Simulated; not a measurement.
Take TaSi2 (space group P6_222, No. 180; a = 4.803 Å, c = 6.603 Å) as the base. Axes: x lies along a and z along c of the hexagonal cell.

The values are results of PBE (PAW; 420 eV plane waves; no spin-orbit coupling), not measurements.

Strains are applied to the cell and any free atomic positions relax; under stress the whole cell relaxes.

One change was made to it. Results:

| quantity | base | after |
|---|---|---|
| energy relative to the base (free energy F) | 0 meV/atom | +0.5 meV/atom |
| shortest interatomic distance | 2.568 Å | 2.568 Å |

### Question
Which of these changes matches the shifts?
A) isotropic strain +2.90 %
B) tensor shear ε_xz = −1.78 %
C) uniaxial stress, 2 GPa compression along x

### Answer
C, uniaxial stress, 2 GPa compression along x. For comparison, the energy relative to the base in the other runs: tensor shear ε_xz = −1.78 % gives +7.9 meV/atom; isotropic strain +2.90 % gives +58 meV/atom.

Without a gap, meshes like the base's 11×11×7 leave anisotropic stresses uncertain by several tenths of a GPa, and small strain energies with them. Beyond what the load breaks, stability against distortions was not tested. The final runs are not spin-polarised. An odd electron count without spin: TaSi2.
